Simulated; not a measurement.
**A computed series for Ni3Si: response to strain**

Consider Ni3Si in the Cu3Au type structure (space group Pm-3m, No. 221; not spin-polarised; relaxed with 0.1 eV smearing).

```yaml
crystal:
  lattice:
    - [3.46161, 0.00000, 0.00000]
    - [0.00000, 3.46161, 0.00000]
    - [0.00000, 0.00000, 3.46161]
  atoms:
    - { symbol: Si, position: [0.00000, 0.00000, 0.00000] }
    - { symbol: Ni, position: [0.00000, 0.50000, 0.50000] }
    - { symbol: Ni, position: [0.50000, 0.00000, 0.50000] }
    - { symbol: Ni, position: [0.50000, 0.50000, 0.00000] }
```

Cartesian axes are those of the cell as printed.

Strains are applied to the cell and any free atomic positions relax; under biaxial strain the out-of-plane vector relaxes too.

Level of theory: PBEsol (plane waves to 420 eV, PAW, spin-orbit coupling left out).

Notes on the quantities. energy relative to the base: free energy F; pressure: mean of the normal stresses, compression positive.

```json
[
 {"change": "base", "energy relative to the base": "0 meV/atom", "pressure": "0.0 GPa", "shortest interatomic distance": "2.448 Å"},
 {"change": "biaxial strain −4.96 %, plane normal [001], relaxed out of plane", "energy relative to the base": "+71 meV/atom", "pressure": "16.2 GPa", "shortest interatomic distance": "2.326 Å"},
 {"change": "biaxial strain −3.80 %, plane normal [001], relaxed out of plane", "energy relative to the base": "+39 meV/atom", "pressure": "11.6 GPa", "shortest interatomic distance": "2.355 Å"},
 {"change": "biaxial strain +0.77 %, plane normal [001], relaxed out of plane", "energy relative to the base": "+1.3 meV/atom", "pressure": "-1.7 GPa", "shortest interatomic distance": "2.448 Å"},
 {"change": "biaxial strain +0.92 %, plane normal [001], relaxed out of plane", "energy relative to the base": "+1.9 meV/atom", "pressure": "-2.1 GPa", "shortest interatomic distance": "2.448 Å"},
 {"change": "uniaxial strain ε_xx = +4.48 %", "energy relative to the base": "+22 meV/atom", "pressure": "-9.3 GPa", "shortest interatomic distance": "2.448 Å"},
 {"change": "uniaxial strain ε_zz = +1.67 %", "energy relative to the base": "+3.2 meV/atom", "pressure": "-3.8 GPa", "shortest interatomic distance": "2.448 Å"}
]
```

Stability against distortions was not tested. Starting moments died away, wholly or in part, for the base; another magnetic solution may exist. The final runs are not spin-polarised.

The program is a first-principles code.
